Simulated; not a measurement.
Take MgTe in the zinc blende structure (space group F-43m, No. 216; a = 6.439 Å) as the base. Axes: x, y, z lie along the cube axes.

Level of theory: Kohn–Sham DFT with the PBEsol functional, run with PAW and 420 eV plane waves, scalar-relativistic without spin-orbit coupling.

Now apply this change: the cell is scaled by 1.0050 in all directions; the atoms relax in the strained cell.

Task: Predict the stress tensor and what it implies for the stiffness.

Result: Stress of the strained cell less that of the base (GPa, compression positive):
```
  -0.52    0.00    0.00
   0.00   -0.52    0.00
   0.00    0.00   -0.52
```

Then B = −ΔP/(ΔV/V₀) with ΔV/V₀ = 0.0151 gives secant stiffness values (nonlinear terms included at this strain): B ≈ 35 GPa.

No phonon test of stability was made.
